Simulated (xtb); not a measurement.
xtb 6.7.1, GFN2-xTB: Fe(amdMe)(nacnac)(OH2)2, charge 0, multiplicity 5, 44 atoms. The geometry is a generated start, not checked to be a minimum at this level.

- method: GFN2-xTB
- --acc: 1 (default)
- --etemp (K): 300 (default)
- detailed input (--input): none: ANC optimiser, Lindh (1995) Hessian, microcycle=20, maxdispl=1.0, hlow=0.01 (default)
- basis functions: 104
- valence electrons: 110

Charge 0 and multiplicity 5 are set for this test and not shown to be the ground state. GFN-xTB has no spin term: --uhf 4 sets the occupations alone.

The structure is relaxed from this start with --opt LEVEL for the levels crude, sloppy, loose, lax, normal, tight, vtight, extreme, once each. Up to the end of the extreme run atoms move by at most 0.34 Å along an axis.

Task: Which level is enough to come within 1 meV of the tightest end point?

Result: normal: 21 cycles against 44, ending 0.37 meV above.

```json
[
 {"level": "crude", "cycles": "1", "energy above the extreme run (meV)": "7.2", "gradient norm (eV/Å)": "0.14"},
 {"level": "sloppy", "cycles": "1", "energy above the extreme run (meV)": "7.2", "gradient norm (eV/Å)": "0.14"},
 {"level": "loose", "cycles": "1", "energy above the extreme run (meV)": "7.2", "gradient norm (eV/Å)": "0.14"},
 {"level": "lax", "cycles": "4", "energy above the extreme run (meV)": "5.6", "gradient norm (eV/Å)": "0.094"},
 {"level": "normal", "cycles": "21", "energy above the extreme run (meV)": "0.37", "gradient norm (eV/Å)": "0.025"},
 {"level": "tight", "cycles": "27", "energy above the extreme run (meV)": "0.14", "gradient norm (eV/Å)": "0.011"},
 {"level": "vtight", "cycles": "43", "energy above the extreme run (meV)": "under 0.01", "gradient norm (eV/Å)": "0.0025"},
 {"level": "extreme", "cycles": "44", "energy above the extreme run (meV)": "—", "gradient norm (eV/Å)": "0.0015"}
]
```
